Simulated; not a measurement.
The reference is PbI$_{2}$ in the CdI2 type structure (space group P-3m1, No. 164; a = 4.5599 Å, c = 7.0539 Å).

The change: cell and atoms relaxed at a pressure of 15 GPa.

Levels (PAW): r2SCAN+rVV10 (500 eV, spin-orbit coupling left out); HSE06 (420 eV, no spin-orbit coupling).

The geometry is relaxed with r2SCAN+rVV10.

```
Property                 Value
---------------------  -------
r2SCAN+rVV10 band gap  0.18 eV
```

What does HSE06 give at this geometry for the band gap?

The band gap grows by 0.20 eV to 0.38 eV.

Single points use the geometry relaxed with r2SCAN+rVV10. Their cutoffs differ, which shifts pressures a little. HSE06 gaps are upper bounds (no full band path). Spin-orbit coupling, missing from the scalar runs, can matter with I and Pb. Load acts through the strain it causes; cell and atoms are relaxed under it. No phonon test of stability was made. No other phases were tried under pressure. A zero or small gap of PbI2 under pressure 15 GPa can be the functional's error rather than a property of the material.
